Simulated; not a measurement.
A geometry from early in the relaxation of a constructed model of the (0001) surface of hcp Ti, a pseudomorphic layer of W in the host's stacking (bottom of the slab: a bare face, its two planes held).

```xyz
7
Lattice="2.9386 0.0000 0.0000 -1.4693 2.5449 0.0000 0.0000 0.0000 31.0000" Properties=species:S:1:pos:R:3 pbc="T T T"
Ti     1.4693     0.8483     8.2471
Ti     0.0000     1.6966    10.5729
Ti     1.4693     0.8483    12.8986
Ti     0.0000     1.6966    15.2244
Ti     1.4693     0.8483    17.5501
Ti     0.0000     1.6966    19.8759
W      1.4693     0.8483    22.7529
```

Model: 7-atom slab, 14.5 Å thick at the start, 15x15x1 mesh, Fermi-Dirac 0.1 eV, dipole correction, one frame; start symmetry kept, larger cells not searched; no spin, no spin-orbit, no U.

Problem. Which of the free atoms feel forces over three tenths of the largest in PBE, and what are they? Held atoms (counted from 1): 1, 2.

Solution. 

```tsv
atom	Fx (eV/Å)	Fy	Fz
W7	0.00	0.00	-1.62
Ti6	0.00	0.00	1.40
```
